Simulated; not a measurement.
Converging the k-point mesh: ZrCl₂ (R3m, 3 atoms in the cell)

```yaml
crystal:
  lattice:
    - [1.69730, 0.97994, 6.63895]
    - [-1.69730, 0.97994, 6.63895]
    - [0.00000, -1.95987, 6.63895]
  atoms:
    - { symbol: Zr, position: [0.00258, 0.00258, 0.00258] }
    - { symbol: Cl, position: [0.41911, 0.41911, 0.41911] }
    - { symbol: Cl, position: [0.24771, 0.24771, 0.24771] }
```

Computed with PBEsol, default PAW files made with PBE (plane waves).

Base settings: basis.ecutwfc = 420 eV; kpoints.mp_grid.grid = 9 9 9; hamiltonian.xc = pbesol; hamiltonian.pseudopotentials = {kind: paw} (the program's default PAW files); scf.occupations.method = fermi_dirac; scf.occupations.width = 0.05 eV.

The second cell is the first with its lattice scaled by 0.98.

Only quantities that move along the ladder and can be compared are tabulated.

The count of work is k-points × plane waves × bands × iterations; it is no time. Core times come from one kind of shared machine, to one figure; runs under 30 s give none.

The starting cell comes from a database of computed structures (which also holds hypothetical and non-ambient phases and stackings), without a prior relaxation at this level. Its lattice was rescaled by up to half a per cent. One atom was moved a little off its site on purpose. The program's pressure includes its estimate of the finite-basis (Pulay) stress.

Steps (kpoints.mp_grid.grid): 2 2 2; 3 3 3; 4 4 4; 5 5 5; 6 6 6; 7 7 7; 8 8 8; 9 9 9; 10 10 10; 11 11 11; 12 12 12; 13 13 13; 15 15 15; 16 16 16; 18 18 18; 20 20 20; 22 22 22; 24 24 24.

Q: What is the coarsest kpoints.mp_grid.grid that holds the forces within 0.01 eV/Å of the last step, with all finer ones?

A: 6 6 6, at 0.024 of the last step's count of work; the step before is off by 0.013 eV/Å.

Q: What is the coarsest kpoints.mp_grid.grid that holds the pressure within 0.5 GPa of the last step, with all finer ones?

A: 3 3 3, at 0.0046 of the last step's count of work; the step before is off by 0.84 GPa.

| kpoints.mp_grid.grid | free energy less the last step's (meV/atom) | energy of the compressed cell less the first (meV/atom) | pressure (GPa) | largest difference of a force vector from the last step's (eV/Å) | gap on the mesh (eV) | count of work / last | core time / last (rough) |
|---|---|---|---|---|---|---|---|
| 2 2 2 | 45.18 | 10.90 | -1.22 | 0.541 | 1.345 | 0.0035 | – |
| 3 3 3 | 17.86 | 6.16 | -1.79 | 0.069 | 1.185 | 0.0046 | – |
| 4 4 4 | 1.96 | 3.41 | -2.09 | 0.078 | 1.458 | 0.0099 | – |
| 5 5 5 | -1.01 | 3.61 | -2.07 | 0.013 | 1.286 | 0.014 | – |
| 6 6 6 | 0.36 | 3.85 | -2.04 | 0.003 | 0.928 | 0.024 | – |
| 7 7 7 | 0.16 | 3.76 | -2.05 | 0.001 | 1.047 | 0.034 | – |
| 8 8 8 | -0.05 | 3.74 | -2.06 | 0.000 | 1.014 | 0.050 | – |
| 9 9 9 | -0.01 | 3.75 | -2.05 | 0.000 | 0.831 | 0.065 | – |
| 10 10 10 | 0.01 | 3.75 | -2.05 | 0.000 | 0.953 | 0.088 | – |
| 11 11 11 | 0.00 | 3.75 | -2.06 | 0.000 | 0.978 | 0.11 | – |
| 12 12 12 | 0.00 | 3.75 | -2.05 | 0.000 | 0.882 | 0.14 | – |
| 13 13 13 | 0.00 | 3.75 | -2.05 | 0.000 | 0.927 | 0.18 | – |
| 15 15 15 | 0.00 | 3.75 | -2.05 | 0.000 | 0.833 | 0.26 | 0.3 |
| 16 16 16 | 0.00 | 3.75 | -2.05 | 0.000 | 0.865 | 0.32 | 0.3 |
| 18 18 18 | 0.00 | 3.75 | -2.05 | 0.000 | 0.831 | 0.44 | 0.5 |
| 20 20 20 | 0.00 | 3.75 | -2.05 | 0.000 | 0.874 | 0.59 | 0.6 |
| 22 22 22 | 0.00 | 3.75 | -2.05 | 0.000 | 0.857 | 0.78 | 0.8 |
| 24 24 24 | 0.00 | 3.75 | -2.05 | 0.000 | 0.825 | 1.0 | 1 |

The energy difference between the two cells stays within 1 meV/atom of the last step's from 4 4 4 on, the total only from 6 6 6 on: much of the error is common to both cells and cancels.

The gap on the mesh jumps up and down from mesh to mesh; it is no smooth measure of convergence.

Keys are those of the program.
